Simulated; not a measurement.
The reference is Nb in the bcc (W type) structure (space group Im-3m, No. 229; a = 3.273 Å; relaxed with 0.1 eV smearing). Axes: x, y, z lie along the cube axes.

Computed with PBEsol (plane waves to 420 eV, PAW, without spin-orbit coupling), earlier PAW set.

For the base:

| Property | Value |
|---|---|
| Pressure | 0.0 GPa |
| Shortest interatomic distance | 2.834 Å |

Now apply this change: tensor shear ε_xz = +2.53 % (engineering shear γ = 0.0506); the atoms relax in the strained cell.

Task: Predict the new energy relative to the base, pressure and shortest interatomic distance.

Result: The energy grows by 2.1 meV/atom; the pressure (mean of the normal stresses, compression positive) goes from zero to 0.2 GPa; the shortest interatomic distance drops by 0.0476 Å (2.834 Å → 2.787 Å).

No phonon test of stability was made. The final runs are not spin-polarised.

The program is a code for electronic structure.
